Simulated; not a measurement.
Consider the reaction energy. Reaction: CaC16 (C2/m) → 10 C (graphite) + CaC6 (P6/mmm). The sign is products less reactants.

C (graphite, P6₃/mmc), 4 atoms in the cell, k-point mesh 18×18×6 on the run's own vectors. Conventional cell: a = 2.465 Å, b = 2.465 Å, c = 6.742 Å, α = 90.00°, β = 90.00°, γ = 120.00°.

CaC6 (P6/mmm), 7 atoms in the cell; this is a structure built by hand that this text hasn't matched to a measured one, k-point mesh 8×10×10 on the run's own vectors.
```xyz
7
Lattice="4.4970 0.0000 0.0000 0.0000 3.7491 2.1645 0.0000 -3.7491 2.1645" Properties=species:S:1:pos:R:3 pbc="T T T"
C      0.0000     0.0000     4.3402
C      0.0000    -1.2500     3.6186
C      0.0000    -1.2500     2.1752
C      0.0000    -2.4991     1.4540
C      0.0000     1.2500     2.1752
C      0.0000     0.0000     1.4535
Ca     2.2485     0.0000     2.8969
```

CaC16 (C2/m), 17 atoms in the cell; this is a structure built by hand that this text hasn't matched to a measured one, k-point mesh 8×8×5 on the run's own vectors.
```
CELL_PARAMETERS angstrom
     -4.29892     2.48213    -0.00831
     -4.29892    -2.48213    -0.00831
     -1.41803     0.00000     7.77932
ATOMIC_POSITIONS crystal
  C  0.99904 0.99904 0.99667
  C  0.16475 0.16475 0.99971
  C  0.90633 0.90633 0.56604
  C  0.07306 0.07306 0.56278
  C  0.99894 0.49761 0.99682
  C  0.16621 0.66478 0.99656
  C  0.90628 0.40492 0.56603
  C  0.07351 0.57213 0.56577
  C  0.49761 0.99894 0.99682
  C  0.66478 0.16621 0.99656
  C  0.40492 0.90628 0.56603
  C  0.57213 0.07351 0.56577
  C  0.49804 0.49804 0.99983
  C  0.66479 0.66479 0.99654
  C  0.40636 0.40636 0.56291
  C  0.57209 0.57209 0.56593
  Ca 0.78567 0.78567 0.28131
```

Plane-wave PAW calculations with the program, its default PAW set, cutoff 420 eV, 500 eV for r2SCAN. The structures are at rest with PBE+D3(BJ); other levels are single points on them. Neutral cells; Fermi-Dirac smearing of at most 0.05 eV in the solids, energies taken to zero width. The lattices are those relaxed with PBE+D3(BJ), so at other levels the solids can be strained, which adds to the spread. Larger cells are relaxed on a coarser mesh till forces fall under 0.03 eV/Å, which some starts already meet. A dispersion term (D3(BJ), or D4 for r2SCAN) was computed beside these levels and is taken off wherever the name lacks it. Nuclei at rest; no vibrational terms. No structure search was made; lower ones may exist.

### Question
Predict the value from r2SCAN.

### Answer
-0.14 eV, for CaC16 (C2/m) → 10 C (graphite) + CaC6 (P6/mmm).

### Question
What do the other levels give, and how wide is the spread?

### Answer
| Functional | value (eV) | less r2SCAN |
|---|---|---|
| PBE+D3(BJ) | -0.49 | -0.35 |
| r2SCAN+D4 | -0.26 | -0.12 |

The levels shown span 0.35 eV, from PBE+D3(BJ) (-0.49) to r2SCAN (-0.14).
